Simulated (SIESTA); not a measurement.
## A self-consistent single point of Al3GaN4 (P-43m, 8 atoms in the cell) with SIESTA

Method of the run: LDA PW92, numerical atomic orbitals DZP, PseudoDojo LDA standard norm-conserving potentials (rewritten from UPF to PSML) run with SIESTA.

Input:

```
# files in the folder: Al.psml Ga.psml N.psml (PseudoDojo LDA standard)
SystemName  Al3GaN4
SystemLabel siesta

NumberOfAtoms                8
NumberOfSpecies              3
%block ChemicalSpeciesLabel
  1 13 Al
  2 31 Ga
  3 7 N
%endblock ChemicalSpeciesLabel
LatticeConstant              4.401440 Ang
%block LatticeVectors
     1.000000000    0.000000000    0.000000000
     0.000000000    1.000000000    0.000000000
     0.000000000    0.000000000    1.000000000
%endblock LatticeVectors
AtomicCoordinatesFormat      Fractional
%block AtomicCoordinatesAndAtomicSpecies
     0.500000000    0.500000000    0.000000000  1
     0.000000000    0.500000000    0.500000000  1
     0.500000000    0.000000000    0.500000000  1
     0.000000000    0.000000000    0.000000000  2
     0.744160000    0.744160000    0.255840000  3
     0.744160000    0.255840000    0.744160000  3
     0.255840000    0.255840000    0.255840000  3
     0.255840000    0.744160000    0.744160000  3
%endblock AtomicCoordinatesAndAtomicSpecies

XC.functional                LDA
XC.authors                   PW92
PAO.BasisSize                DZP
PAO.EnergyShift              0.005 Ry
MeshCutoff                   300 Ry
%block kgrid.MonkhorstPack
    6   0   0  0.0
    0   6   0  0.0
    0   0   6  0.0
%endblock kgrid.MonkhorstPack
OccupationFunction           FD
ElectronicTemperature        0.02 eV

MaxSCFIterations             150
SCF.Mixer.Method             Pulay
SCF.Mixer.Weight             0.25
SCF.Mixer.History            6
SCF.DM.Tolerance             1.0E-04
Diag.ParallelOverK           true
WriteForces                  true
Charge.Mulliken              end
```

The program printed (abridged):

```
reinit: Reading from file input.fdf

reinit: System Name: Al3GaN4
reinit: System Label: siesta

coor:   Atomic-coordinates input format  =     Fractional

siesta: Atomic coordinates (Bohr) and species
siesta:      4.15876   4.15876   0.00000  1        1
siesta:      0.00000   4.15876   4.15876  1        2
siesta:      4.15876   0.00000   4.15876  1        3
siesta:      0.00000   0.00000   0.00000  2        4
siesta:      6.18956   6.18956   2.12795  3        5
siesta:      6.18956   2.12795   6.18956  3        6
siesta:      2.12795   2.12795   2.12795  3        7
siesta:      2.12795   6.18956   6.18956  3        8

siesta: System type = bulk

initatomlists: Number of atoms, orbitals, and projectors:      8   109   104

siesta: ******************** Simulation parameters ****************************
redata: Spin configuration                          = none
redata: Time-Reversal Symmetry                      = T
redata: Number of Atomic Species                    =        3
redata: Mesh Cutoff                                 =   300.0000 Ry
redata: Net charge of the system                    =     0.0000 |e|
redata: Min. number of SCF Iter                     =        0
redata: Max. number of SCF Iter                     =      150
redata: SCF convergence failure will abort job
redata: SCF mix quantity                            = Hamiltonian
redata: Mix DM or H after convergence               =   F
redata: Recompute H after scf cycle                 =   F
redata: Mix DM in first SCF step                    =   T
redata: No kicks to SCF
redata: DM Mixing Weight for Kicks                  =     0.5000
redata: Require Harris convergence for SCF          =   F
redata: Harris energy tolerance for SCF             =     0.000100 eV
redata: Require DM convergence for SCF              =   T
redata: DM tolerance for SCF                        =     0.000100
redata: Require EDM convergence for SCF             =   F
   [... lines left out ...]
diag: Parallel distribution                         =     1 x     1
diag: Used triangular part                          = Lower
diag: Absolute tolerance                            =  0.100E-15
diag: Orthogonalization factor                      =  0.100E-05
diag: Memory factor                                 =  1.0000

superc: Internal auxiliary supercell:     5 x     5 x     5  =     125
superc: Number of atoms, orbitals, and projectors:   1000  13625  13000

                        Single-point calculation

superc: Internal auxiliary supercell:     5 x     5 x     5  =     125
superc: Number of atoms, orbitals, and projectors:   1000  13625  13000

outcell: Unit cell vectors (Ang):
        4.401440    0.000000    0.000000
        0.000000    4.401440    0.000000
        0.000000    0.000000    4.401440

outcell: Cell vector modules (Ang)   :    4.401440    4.401440    4.401440
outcell: Cell angles (23,13,12) (deg):     90.0000     90.0000     90.0000
outcell: Cell volume (Ang**3)        :     85.2677
new_DM -- step:     1
Initializing Density Matrix...

Attempting to read DM from file... Failed...
DM filled with atomic data:

InitMesh: MESH = 48 x 48 x 48 = 110592
InitMesh: Mesh cutoff (required, used) =   300.000   328.696 Ry

stepf: Fermi-Dirac step function
        iscf     Eharris(eV)        E_KS(eV)     FreeEng(eV)     dDmax    Ef(eV) dHmax(eV)
   scf:    1    -3353.880276    -3395.921811    -3395.921811  1.302301 -5.711631  8.800022
   scf:    2    -3413.469219    -3406.449016    -3406.449016  0.204092 -7.266444  3.054700
   scf:    3    -3408.008014    -3407.627050    -3407.627050  0.092021 -6.924698  0.547409
   scf:    4    -3407.639903    -3407.634279    -3407.634279  0.023217 -6.948349  0.226493
   scf:    5    -3407.636945    -3407.635781    -3407.635781  0.014310 -6.945670  0.037232
   scf:    6    -3407.635957    -3407.635935    -3407.635935  0.004727 -6.940547  0.015237
   scf:    7    -3407.635971    -3407.635959    -3407.635959  0.000903 -6.938333  0.001770
   scf:    8    -3407.635959    -3407.635959    -3407.635959  0.000051 -6.938425  0.000618
SCF Convergence by DM+H criterion
max |DM_out - DM_in|         :     0.0000511994
max |H_out - H_in|      (eV) :     0.0006175469
SCF cycle converged after 8 iterations

Using DM_out to compute the final energy and forces

siesta: E_KS(eV) =            -3407.6360

siesta: E_KS - E_eggbox =     -3407.6360

siesta: Atomic forces (eV/Ang):
     1   -0.000000    0.000000    0.000000
     2    0.000000    0.000000    0.000000
     3   -0.000000   -0.000000    0.000000
     4    0.000000   -0.000000    0.000000
     5   -0.039946   -0.039946    0.039946
     6   -0.039946    0.039946   -0.039946
     7    0.039946    0.039946    0.039946
     8    0.039946   -0.039946   -0.039946
   Tot   -0.000000   -0.000000    0.000000
   Max    0.039946
   Res    0.028246    sqrt( Sum f_i^2 / 3N )
   Max    0.039946    constrained

Stress tensor Voigt[x,y,z,yz,xz,xy] (kbar):       29.93       29.93       29.93       -0.00       -0.00        0.00
(Free)E + p*V (eV/cell)    -3409.2290
Target enthalpy (eV/cell)    -3407.6360

siesta: Program's energy decomposition (eV):
siesta: Ebs     =      -644.306866
siesta: Eions   =      4655.279190
siesta: Ena     =       797.369351
siesta: Ekin    =      2563.728381
siesta: Enl     =     -1118.303669
siesta: Eso     =         0.000000
siesta: Edftu   =         0.000000
siesta: DEna    =        -9.657689
siesta: DUscf   =         4.156046
siesta: DUext   =         0.000000
siesta: Ex      =      -896.716064
siesta: Ec      =       -92.933125
siesta: Exc     =      -989.649189
siesta: Eharris =     -3407.635959
siesta: Etot    =     -3407.635959
siesta: FreeEng =     -3407.635959

siesta: Stress tensor (static) (eV/Ang**3):
siesta:     0.018683    0.000000    0.000000
siesta:     0.000000    0.018683   -0.000000
siesta:    -0.000000   -0.000000    0.018683

siesta: Cell volume =         85.267663 Ang**3

siesta: Pressure (static):
siesta:                Solid            Molecule  Units
siesta:          -0.00020348         -0.00018155  Ry/Bohr**3
siesta:          -0.01868277         -0.01666897  eV/Ang**3
siesta:         -29.93309007        -26.70662877  kBar

mulliken: Atomic and Orbital Populations:

   [... lines left out ...]
               3dxy    3dyz    3dz2    3dxz    3dx2-y2 4dxy    4dyz    4dz2
               4dxz    4dx2-y2
   4 11.865   0.804   0.178  -0.059  -0.059  -0.059   0.488   0.488   0.488
              1.993   1.993   1.996   1.993   1.996  -0.122  -0.122  -0.005

             -0.122  -0.005

Species: N
Atom  Qatom  Qorb
               2s      2s      2py     2pz     2px     2py     2pz     2px
               3Pdxy   3Pdyz   3Pdz2   3Pdxz   3Pdx2-y2
   5  5.349   1.489   0.058   0.931   0.931   0.931   0.326   0.326   0.326
              0.005   0.005   0.006   0.005   0.006
   6  5.349   1.489   0.058   0.931   0.931   0.931   0.326   0.326   0.326
              0.005   0.005   0.006   0.005   0.006
   7  5.349   1.489   0.058   0.931   0.931   0.931   0.326   0.326   0.326
              0.005   0.005   0.006   0.005   0.006
   8  5.349   1.489   0.058   0.931   0.931   0.931   0.326   0.326   0.326
              0.005   0.005   0.006   0.005   0.006

mulliken: Qtot =       42.000

Mulliken Atomic Populations:
Atom #   charge [q] valence [e]  Species
     1     0.086660    2.913340  Al
     2     0.086660    2.913340  Al
     3     0.086660    2.913340  Al
     4     1.135098   11.864902  Ga
     5    -0.348770    5.348770  N
     6    -0.348770    5.348770  N
     7    -0.348770    5.348770  N
     8    -0.348770    5.348770  N
 Total    -0.000000
```

The run converged in 8 iterations.

The starting cell comes from a database of computed structures (which also holds hypothetical and non-ambient phases and stackings), without a prior relaxation at this level. Values carry the incompleteness of an atom-centred basis. Mulliken charges depend strongly on how overlapping orbitals are shared out: the nearly neutral Al beside a clearly positive Ga is no measure of their real ionicity.

Cost on one core of a shared machine: roughly 80 s.
